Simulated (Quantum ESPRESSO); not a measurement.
**Parameter sweep on W2N3 (P6_3/mmc, 10 atoms in the cell)**

```yaml
crystal:
  lattice:
    - [2.91940, 0.00000, 0.00000]
    - [-1.45970, 2.52827, 0.00000]
    - [0.00000, 0.00000, 15.83540]
  atoms:
    - { symbol: W, position: [0.66667, 0.33333, 0.15716] }
    - { symbol: W, position: [0.33333, 0.66667, 0.84284] }
    - { symbol: W, position: [0.33333, 0.66667, 0.65716] }
    - { symbol: W, position: [0.66667, 0.33333, 0.34284] }
    - { symbol: N, position: [0.66667, 0.33333, 0.91352] }
    - { symbol: N, position: [0.33333, 0.66667, 0.08648] }
    - { symbol: N, position: [0.33333, 0.66667, 0.41352] }
    - { symbol: N, position: [0.66667, 0.33333, 0.58648] }
    - { symbol: N, position: [0.66667, 0.33333, 0.75000] }
    - { symbol: N, position: [0.33333, 0.66667, 0.25000] }
```

Base run A: PBEsol, GBRV 1.5 ultrasoft (PBESOL) pseudopotentials (Quantum ESPRESSO), self-consistent single point.

Its settings: ecutwfc = 40 Ry; ecutrho = 320 Ry; occupations = smearing; smearing = mp; degauss = 0.0073499 Ry; potentials = {W: w_pbesol_v1.2.uspp.F.UPF, N: n_pbesol_v1.2.uspp.F.UPF}; K_POINTS = automatic 7 7 2 0 0 0; conv_thr = 1e-10 Ry.

The starting cell comes from a database of computed structures (which also holds hypothetical and non-ambient phases and stackings), without a prior relaxation at this level. Spin polarisation is off. In the base run, with a pressure of about -11 GPa the cell is away from its equilibrium volume at this level.

ΔF is the free energy per atom less that of run A. 

Run A gave: pressure (GPa) -10.99; largest force (eV/Å) 0.561.

Runs:
- B: smearing: mp → gauss
- C: smearing: mp → gauss; degauss: 0.0073499 Ry → 0.0147 Ry
- D: smearing: mp → fd; degauss: 0.0073499 Ry → 0.0036749 Ry
- E: smearing: mp → fd; degauss: 0.0073499 Ry → 0.02205 Ry
- F: degauss: 0.0073499 Ry → 0.0036749 Ry
- G: smearing: mp → cold
- H: smearing: mp → cold; degauss: 0.0073499 Ry → 0.02205 Ry
- I: occupations: smearing → tetrahedra_opt; smearing: mp → default; degauss: 0.0073499 Ry → default

Problem. What does run H change against A?

Solution. The free energy rises by 1.6 meV/atom, the pressure hardly changes (-10.99 to -11.03 GPa) and the largest force goes from 0.561 to 0.545 eV/Å.

Problem. What does run I change against A?

Solution. The free energy rises by 8.0 meV/atom, the pressure hardly changes (-10.99 to -10.96 GPa) and the largest force goes from 0.561 to 0.517 eV/Å. The rise in energy is mostly an error of the coarse 7 × 7 × 2 k-mesh: on a dense mesh, tetrahedra and narrow Methfessel-Paxton smearing would give nearly the same energy.

```
run  ΔF (meV/atom)  pressure (GPa)  largest force (eV/Å)
---  -------------  --------------  --------------------
A             0.00          -10.99                 0.561
B            -0.87          -10.99                 0.550
C             -3.5          -10.98                 0.535
D            -1.45          -10.99                 0.546
E            -56.0          -10.36                 0.535
F            -0.10          -10.99                 0.566
G             0.24          -10.99                 0.561
H             1.61          -11.03                 0.545
I              8.0          -10.96                 0.517
```
